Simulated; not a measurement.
Base system: InAs in the zinc blende structure (space group F-43m, No. 216).

```
InAs
1.0
    0.00000     3.04368     3.04368
    3.04368     0.00000     3.04368
    3.04368     3.04368     0.00000
As In
1 1
Direct
  0.75000   0.75000   0.75000
  0.00000   0.00000   0.00000
```

The other end (x = 1) is AgAs in the zinc blende structure (space group F-43m, No. 216; a hypothetical phase, not in the database extracts checked): 23.91 Å³/atom, gap zero; this end may not be an ambient phase.

Level of theory: PBEsol, PAW, cutoff 420 eV, scalar-relativistic without spin-orbit coupling, earlier PAW set.

It is then changed as follows: Ag replaces 75.0 % of the In, ordered in a cell of 8 atoms (starting symmetry Amm2) and fully relaxed.

Tabulated Pauling electronegativity and covalent radius: In 1.78, 1.42 Å; Ag 1.93, 1.45 Å.

Starting cell:

```yaml
crystal:
  lattice:
    - [0.00000, -2.92338, -2.92338]
    - [-5.84675, 2.92338, -2.92338]
    - [5.84675, 2.92338, -2.92338]
  atoms:
    - { symbol: As, position: [0.50000, 0.62500, 0.37500] }
    - { symbol: As, position: [0.00000, 0.62500, 0.87500] }
    - { symbol: As, position: [0.00000, 0.12500, 0.37500] }
    - { symbol: As, position: [0.50000, 0.12500, 0.87500] }
    - { symbol: Ag, position: [0.00000, 0.00000, 0.00000] }
    - { symbol: Ag, position: [0.50000, 0.00000, 0.50000] }
    - { symbol: Ag, position: [0.50000, 0.50000, 0.00000] }
    - { symbol: In, position: [0.00000, 0.50000, 0.50000] }
```

Q: What does the calculation give for the deviation of the volume from the linear after the change?

A: The deviation of the volume from the linear (Vegard-type) interpolation comes out as -0.4 %.

Q: What does the calculation give for the mean first-shell distances after the change?

A: The mean first-shell distances amounts to In–As 2.616 Å (end compound 2.636 Å), Ag–As 2.508 Å (end compound 2.495 Å).

Q: Estimate the effect on the mixing energy.

A: The mixing energy is +0.03 eV/atom (to 0.01 eV only: unlike meshes or grids) (against an end that may be hypothetical).

Each cell is one ordered arrangement of few atoms, which overstates ordering effects compared with a random alloy. No phonon test of stability was made. The final runs are not spin-polarised. The zero or small gap of InAs can change with the level of theory.
